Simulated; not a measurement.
## How the cohesive energy of Ge (I4₁/amd, No. 141, 2 atoms in the cell; start mp-1061054; high-pressure phase) moves with the method

No measured value is used here.

| level (code) | value (eV/atom) | cell (Å³/atom) |
|---|---|---|
| LDA | 4.41 | 17.91 |
| PBE | (withheld) | 19.30 |
| PBEsol | 3.99 | 18.35 |
| PBE-D3(BJ) | 3.85 | 18.51 |
| r²SCAN+rVV10 | 3.74 | 18.44 |

Task: Complete the blanks.

Result: 
- PBE, value (eV/atom): 3.50

Free atoms are spin-polarised, in the lowest state found; at levels without +SOC their spin–orbit coupling is left out.  LDA, PBE, PBEsol, PBE-D3(BJ), r²SCAN+rVV10: the relaxation could not lower the start's symmetry, so the cell can be a saddle point above a distorted one. Each level is taken at its own relaxed cell. Cutoffs differ between the levels. The program's density-functional and Hartree–Fock values are scalar-relativistic unless marked +SOC, with PAW data made under PBE.

A start named mp-… is a Materials Project structure, which need not be a measured phase.
